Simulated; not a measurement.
## What tensor shear ε_xy = +1.14 % does to Nb

Start from Nb in the bcc (W type) structure (space group Im-3m, No. 229; a = 3.248 Å; relaxed with 0.1 eV smearing). Axes: x, y, z lie along the cube axes.

The change: tensor shear ε_xy = +1.14 % (engineering shear γ = 0.0228); the atoms relax in the strained cell.

The values are results of LDA (plane waves to 420 eV, PAW, no spin-orbit coupling), not measurements. Γ-centred 28×28×28 mesh, Fermi–Dirac width 0.1 eV.

The shortest interatomic distance shrinks by 0.021 Å, from 2.813 Å to 2.792 Å and the energy stays essentially unchanged. The band gap remains zero and the stress (xx, yy, zz, yz, xz, xy; compression positive) comes out as (0.0, 0.0, 0.1, 0.0, 0.0, -0.2) GPa.

Final structure:

```yaml
crystal:
  lattice:
    - [-1.60569, 1.60569, 1.62421]
    - [1.60569, -1.60569, 1.62421]
    - [1.64273, 1.64273, -1.62421]
  atoms:
    - { symbol: Nb, position: [0.00000, 0.00000, 0.00000] }
```

No phonon test of stability was made. The final runs are not spin-polarised.

The program is a first-principles code.
